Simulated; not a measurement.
Results of dielectric-dependent PBEsol hybrid (PAW) for BSiCN (model structure, started from the AlSiCN type, P3m1, No. 156, 4 atoms in the cell).

Run with plane-wave cutoff 460 eV, 12×12×6 k mesh (along the axes of the cell as run), Fermi–Dirac smearing 0.01 eV, exact-exchange fraction 0.166 as found, scalar-relativistic PAW data made under PBE.

Cell (relaxed with PBEsol):

Space group P3m1 (No. 156); a = b = 2.861 Å, c = 4.635 Å, α = β = 90.00°, γ = 120.00°

```tsv
atom	site	symmetry	x	y	z
B	1b	3m.	0.3333	0.6667	0.4914
Si	1c	3m.	0.6667	0.3333	0.0017
C	1b	3m.	0.3333	0.6667	0.1459
N	1c	3m.	0.6667	0.3333	0.6110
```

Problem. Estimate the band gap and smallest direct gap on the k points sampled that the calculation returns.

Solution. 
band gap: 3.59 eV (on the SCF k mesh) (indirect)
smallest direct gap on the k points sampled: 5.03 eV

Note: the relaxation could raise the start's symmetry but not lower it, so the cell can be a saddle point; cell and atoms aren't relaxed at this level (largest force component 0.16 eV/Å, pressure -3.4 GPa).

A model structure was made by putting elements into a prototype or built by hand; it is no filed structure, need not be a known phase, and can be a saddle point held by its symmetry.
